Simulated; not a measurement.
KNbO₃ (Pm-3m), PBEsol with spin-orbit coupling, rigid bands. Band gap 1.49 eV, N_c = 2.60e19 cm⁻³ and N_v = 4.10e20 cm⁻³ at 300 K, conductivity masses of 0.456 mₑ (electrons) and 2.01 mₑ (holes). Take k_BT = 0.02585 eV.

Q: What thermal injection velocity √(2k_BT/πm) limits a ballistic channel?

A: 7.97e6 cm/s for electrons and 3.79e6 cm/s for holes, a ratio of √(m_h/m_e) = 2.10, for dilute carriers.

Q: What built-in voltage has an abrupt junction with N_A = 1e17 and N_D = 1e18 cm⁻³, all dopants ionised?

A: V_bi = E_g/e − (k_BT/e) ln(N_c N_v/(N_A N_D)) = 1.49 − 0.02585 × 11.58 = 1.19 V, for the computed gap.

Q: A film of it is 5 nm thick. Estimate the confinement energies in an infinite well.

A: ħ²π²/(2m t²) = 0.376 eV·nm²/(m/mₑ × t²) gives 33.0 meV for electrons and 7.48 meV for holes, so the gap would widen to about 1.53 eV. Finite barriers and nonparabolic bands lower this, and with several valleys or bands the heaviest mass along the normal sets the lowest level, not this average.

Rigid bands with the computed gap; masses take one relaxation time for all states.

KNbO3 (Pm-3m): a high-temperature phase held by its symmetry.
